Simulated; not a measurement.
Surface energy of the (311) surface of fcc Ca in its 1x1 cell, outermost plane spacing 1.67 Å in the ideal cut, worked from total energies, which count from the potentials' own zero.

All values below come from PBE (plane waves to 420 eV, PAW).

Model: 7-atom slab, 10.0 Å thick at the start (thin: gaps and levels are the slab's own), 10x6x1 mesh, Fermi-Dirac 0.1 eV, dipole correction, all atoms relaxed; held to the part of the start's symmetry that mesh and held atoms allow; no spin, no spin-orbit, no U.

```json
[
 {"quantity": "slab, Ca7", "value": "-12716.3391 eV"},
 {"quantity": "bulk cell, Ca, on the slab's in-plane mesh", "value": "-1816.8613 eV"},
 {"quantity": "area of one face", "value": "25.356 Å²"}
]
```

Problem. What surface energy follows, as the mean over the slab's two faces?

Solution. the slab holds N = 7 bulk cells, so E(slab) − N·E(bulk) = 1.690 eV. Divided by 2A = 50.71 Å² this is 33.3 meV/Å², and with 1 eV/Å² = 16.02 J/m², γ = 0.53 J/m².
